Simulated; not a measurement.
Step 1 of the relaxation of Lu on the Si site in silicon, charge −1: positions (Å) and forces (eV/Å). Computed with PBE, PAW (plane waves to 420 eV). 2×2×2 shifted k-points, no spin polarisation. The relaxation began from host sites, with small random moves.

```
64
Lattice="10.9400 0.0000 0.0000 0.0000 10.9400 0.0000 0.0000 0.0000 10.9400" Properties=species:S:1:pos:R:3:forces:R:3 pbc="T T T"
Lu     0.0372     0.0320    -0.0345   -1.7991   -0.8585   -0.3427
Si    -0.0508     2.7308     2.7033    0.8017   -0.0531    0.4182
Si     1.3431     1.3129     1.3716    2.8813    3.6451    2.7141
Si     1.3746     4.1075     4.1002   -0.4209   -0.2328   -0.1442
Si     2.7096     0.0466     2.7070    0.4116   -0.4500    0.5486
Si     2.7917     2.7340     0.0196   -0.8410   -0.1349    0.0266
Si     4.1071     1.3750     4.1046   -0.1213   -0.1828   -0.0025
Si     4.1059     4.1062     1.3600    0.2204    0.1080    0.1871
Si     0.0086    -0.0017     5.4680   -0.1027    0.0329    0.0398
Si     0.0116     2.6894     8.1678   -0.3172    0.7253    0.3240
Si     1.3590     1.3704     6.8377    0.3844   -0.3994   -0.2017
Si     1.3673     4.0940     9.5695    0.1129   -0.3259    0.0017
Si     2.7110    -0.0533     8.1915    0.1830    0.3928    0.1172
Si     2.7274     2.7364     5.4746    0.0822   -0.0096   -0.0404
Si     4.1022     1.3765     9.5726   -0.1149   -0.3900   -0.2513
Si     4.1090     4.1008     6.8435   -0.0765   -0.0235   -0.0410
Si     0.0047     5.4677    -0.0073    0.0390    0.0535    0.0832
Si    -0.0472     8.2069     2.7720    0.4751   -0.1945   -0.2088
Si     1.3736     6.8430     1.3639   -0.1221    0.1175    0.1352
Si     1.3626     9.5799     4.1010    0.1370   -0.0113   -0.1309
Si     2.7368     5.4624     2.7395   -0.0177    0.0886   -0.1415
Si     2.7686     8.1718    -0.0371   -0.5491    0.5718    0.2826
Si     4.1079     6.8374     4.0953   -0.1374   -0.0320    0.1658
Si     4.0998     9.5731     1.3761   -0.1396    0.0720   -0.1850
Si     0.0069     5.4642     5.4698   -0.0732    0.0067   -0.0009
Si    -0.0564     8.2246     8.2109    0.6769   -0.6843   -0.3208
Si     1.3695     6.8290     6.8352   -0.3468    0.1772    0.1765
Si     1.3288     9.5439     9.5367    2.6588   -2.5840   -1.9900
Si     2.7392     5.4629     8.2086   -0.0819    0.1065    0.0145
Si     2.7299     8.2081     5.4767    0.0299   -0.0549   -0.1185
Si     4.0975     6.8417     9.5787    0.3315   -0.4000   -0.2037
Si     4.1089     9.5701     6.8316    0.1009    0.0777   -0.0674
Si     5.4726     0.0079    -0.0035   -0.1041   -0.0749    0.0204
Si     5.4728     2.7267     2.7330   -0.0042    0.1755    0.0074
Si     6.8310     1.3615     1.3658    0.1988    0.3663   -0.3106
Si     6.8420     4.1098     4.1052   -0.0802   -0.1597   -0.0875
Si     8.1497    -0.0146     2.7169    0.5094    0.0140    0.4121
Si     8.2420     2.7817    -0.0072   -0.5772   -0.4025   -0.1345
Si     9.5743     1.3711     4.1105   -0.3850   -0.2417   -0.2414
Si     9.5734     4.1096     1.3729   -0.0070    0.2788   -0.1464
Si     5.4708     0.0048     5.4624   -0.0511   -0.0329    0.0829
Si     5.4725     2.7395     8.2124    0.0295   -0.1303   -0.0480
Si     6.8286     1.3689     6.8367    0.2629   -0.2922    0.0837
Si     6.8303     4.1076     9.5710    0.0271    0.1266    0.2150
Si     8.2597    -0.0245     8.2034   -0.8597    0.4788   -0.0281
Si     8.2015     2.7427     5.4669   -0.0173   -0.1273    0.0766
Si     9.5503     1.4067     9.5329   -1.9152    1.8496   -1.6969
Si     9.5685     4.0962     6.8325    0.3091    0.0107   -0.0224
Si     5.4665     5.4773     0.0039    0.0144   -0.0287   -0.1013
Si     5.4636     8.2044     2.7413    0.1136    0.0001   -0.0817
Si     6.8307     6.8374     1.3617    0.2311    0.2440   -0.2383
Si     6.8310     9.5687     4.1073   -0.1152    0.0854    0.0771
Si     8.1995     5.4630     2.7337    0.0072    0.2314   -0.0059
Si     8.2280     8.2548    -0.0244   -0.1800   -0.6067    0.5831
Si     9.5702     6.8349     4.1108   -0.0097   -0.2622    0.1886
Si     9.5658     9.5541     1.4242   -1.5721   -1.1841    1.2229
Si     5.4701     5.4610     5.4699    0.0240    0.1841    0.0261
Si     5.4713     8.1973     8.2094   -0.0218    0.1089    0.0169
Si     6.8432     6.8431     6.8416   -0.0707   -0.1149   -0.0689
Si     6.8351     9.5709     9.5810    0.0924    0.2168   -0.2973
Si     8.2044     5.4639     8.1984    0.0135   -0.0006    0.0763
Si     8.2062     8.2097     5.4776   -0.0164    0.0030   -0.0837
Si     9.5662     6.8313     9.5706   -0.1255    0.0397    0.0615
Si     9.5761     9.5673     6.8439    0.0145    0.0914   -0.4015
```

The cell's energy here lies 2.33 eV above the relaxed end, reached after 5 steps.
